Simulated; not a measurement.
Start from HfN in the rock salt structure (space group Fm-3m, No. 225; a = 4.502 Å; relaxed with 0.1 eV smearing). Axes: x, y, z lie along the cube axes.

All numbers come from plane-wave PAW DFT at the PBEsol level (unnamed code 420 eV), no SOC.

Base values:

```
Quantity                           Result
-----------------------------  ----------
Shortest interatomic distance  4.254 bohr
```

Now apply this change: a pure shear with ε_xy = ε_yx = 0.0029, atoms relaxed at fixed cell.

Question: Predict the new shortest interatomic distance.

Answer: The shortest interatomic distance is still 4.254 bohr.

Question: What happens to the stress?

Answer: The stress (xx, yy, zz, yz, xz, xy; compression positive) comes out as (0.0, 0.0, 0.0, 0.0, 0.0, -0.7) GPa.

Question: What happens to the energy relative to the base?

Answer: The energy stays essentially unchanged.

The cells carry an imposed strain or load. Stability against distortions was not tested. All final runs are without spin polarisation. An odd electron count without spin: HfN.
